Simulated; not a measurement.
silicon (0 0 1) on Si0.75Ge0.25, ordered (0 0 1) (film strained to the substrate, started from cuts of the bulks and a machine-learned relaxation)

A periodic stack without vacuum, silicon (0 0 1) on Si0.75Ge0.25, ordered (0 0 1) (film strained to the substrate, started from cuts of the bulks and a machine-learned relaxation): substrate slab Ge6Si16, film Si24, surface cells [[0, -1], [1, 0]] and [[0, -1], [2, 1]], film strained by +1.1 and +1.1 %, outermost planes GeSi/GeSi and Si/Si as cut, which need not be the usual terminations and can put a slab off its formula.

The start was prepared with a machine-learned potential, and the result is one local minimum, with the in-plane cell held and forces under 0.04 eV/Å; the film can end far from its bulk form.

Values marked by level come from PBE (plane waves to 420 eV, PAW); HSE06 (plane waves to 420 eV, PAW). Geometries and values that name no level are of the first. No spin–orbit coupling; PBE gaps are too small against experiment. Its k-point mesh 4×4×1, Fermi–Dirac width 0.05 eV. HSE06 ran on meshes of its own (4×4×4, 3×3×3); its edges and gaps are taken over the mesh and over extra points off it, mostly where PBE has its edges.

The interface area is 30.6 Å². The period is 32.11 Å. The gaps between the outermost planes at the two interfaces is 1.38 and 2.21 Å. Only the first continues the diamond stacking; the second is a faulted boundary with fewer bonds across it, so this is not the fully coherent superlattice, and the offsets below belong to this faulted stack. The Ge–Si contacts across the interfaces within 1.22 times the sum of covalent radii comes out as 3, mean 2.42 Å, the Si–Si contacts across the interfaces within 1.22 times the sum of covalent radii is 3, mean 2.38 Å and the valence offset, film less substrate (PBE) is -0.06 eV. The valence offset, film less substrate (HSE06 edges on the PBE line-up) is -0.06 eV. The conduction offset (HSE06 edges on the PBE line-up) is -0.02 eV and the spin-polarised check at this geometry comes out as falls back to no moment.

```xyz
46
Lattice="5.5317 0.0007 -0.1536 0.0003 5.5326 0.1129 -1.8447 -0.7005 32.1627" Properties=species:S:1:pos:R:3 pbc="T T T"
Ge    -0.2843     0.0165     3.7733
Si     2.3934     2.9619     3.7695
Ge     2.8198     0.6978     1.0412
Si    -0.8184     2.4252     1.2010
Si     1.0219     1.5567     2.4533
Si     3.7643     4.2582     2.2810
Ge    -0.1669    -0.0135     9.3062
Si     2.5868     2.7796     9.2857
Si     3.8643     1.5040     4.9942
Si     1.1004     4.1994     5.2914
Ge     2.5335     0.0984     6.4660
Si    -0.2681     2.7917     6.5998
Si     1.1684     1.4472     7.9258
Si     3.9347     4.1479     7.8821
Ge    -0.0188    -0.1135    14.8408
Si     2.7455     2.6562    14.8054
Si     4.0118     1.3872    10.5901
Si     1.2529     4.0909    10.7448
Ge     2.6721    -0.0496    12.0013
Si    -0.0986     2.7068    12.1190
Si     1.3163     1.3361    13.4440
Si     4.0989     4.0304    13.4187
Si     2.8223     5.3644    17.6125
Si     0.0573     2.6001    17.6183
Si    -1.3917     1.2594    16.2852
Si     1.4304     3.9933    16.2629
Si     0.1304     5.3142    20.3992
Si     2.8999     2.5404    20.2515
Si     1.4695     1.1850    18.9129
Si    -1.2801     3.9580    19.0480
Si     2.9668    -0.2892    22.9126
Si     0.2138     2.5006    23.0441
Si    -1.2157     1.1340    21.7108
Si     1.5554     3.8986    21.6691
Si     0.2647    -0.2991    25.6972
Si     3.0656     2.4015    25.6767
Si     1.6273     1.0785    24.3233
Si    -1.1367     3.8440    24.4749
Si     3.0766    -0.4748    28.3261
Si     0.4066     2.4636    28.4598
Si    -1.0596     1.0195    27.1972
Si     1.6987     3.7928    27.0134
Si    -0.0303     0.0905    30.9868
Si     3.6594     1.7886    30.9565
Si     1.7825     0.9725    29.6887
Si    -0.9875     3.7267    29.9600
```
